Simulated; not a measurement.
Where the default PAW files enter, the runs use the earlier of the program's two default sets.

```yaml
crystal:
  lattice:
    - [5.09418, 0.00000, 0.00000]
    - [0.87617, 5.20295, 0.00000]
    - [0.00000, 0.00000, 5.15064]
  atoms:
    - { symbol: Hf, position: [0.72386, 0.70791, 0.45806] }
    - { symbol: Hf, position: [0.27614, 0.29209, 0.54194] }
    - { symbol: Hf, position: [0.27614, 0.79209, 0.95806] }
    - { symbol: Hf, position: [0.72386, 0.20791, 0.04194] }
    - { symbol: O, position: [0.55200, 0.97858, 0.74253] }
    - { symbol: O, position: [0.44800, 0.02142, 0.25747] }
    - { symbol: O, position: [0.44800, 0.52142, 0.24253] }
    - { symbol: O, position: [0.55200, 0.47858, 0.75747] }
    - { symbol: O, position: [0.93164, 0.34625, 0.33076] }
    - { symbol: O, position: [0.06836, 0.65375, 0.66924] }
    - { symbol: O, position: [0.06836, 0.15375, 0.83076] }
    - { symbol: O, position: [0.93164, 0.84625, 0.16924] }
```

Space group of this cell: P2_1/c. The cell is taken as given; by r2SCAN its mean pressure is 3.9 GPa.

The current runs along the normal of the first two printed vectors. All runs by the program, plane waves and PAW, without spin-orbit coupling; the base is r2SCAN.

| run | mean pressure (GPa) | gap (eV) | mid-gap κ (1/Å) |
|---|---|---|---|
| base | 3.9 | 4.64 | 0.378 |
| all lengths scaled by 0.98 | 22.4 | 4.85 | 0.384 |
| all lengths scaled by 1.02 | -10.4 | (withheld) | (withheld) |
| lda in place of r2scan | -4.6 | 3.94 | 0.348 |
| lengths across the current scaled by 0.98, ions clamped | 15.6 | (withheld) | (withheld) |
| lengths across the current scaled by 1.02, ions clamped | -5.9 | 4.47 | 0.375 |
| lengths along the current scaled by 0.97, ions clamped | 12.8 | (withheld) | 0.384 |
| lengths along the current scaled by 1.03, ions clamped | -3.8 | 4.56 | 0.369 |
| pbesol in place of r2scan | 1.8 | 4.02 | 0.350 |

### Question
Some entries are withheld; supply them.

### Answer

- all lengths scaled by 1.02, gap (eV): 4.43
- all lengths scaled by 1.02, mid-gap κ (1/Å): 0.370
- lengths across the current scaled by 0.98, ions clamped, gap (eV): 4.80
- lengths across the current scaled by 0.98, ions clamped, mid-gap κ (1/Å): 0.379
- lengths along the current scaled by 0.97, ions clamped, gap (eV): 4.70
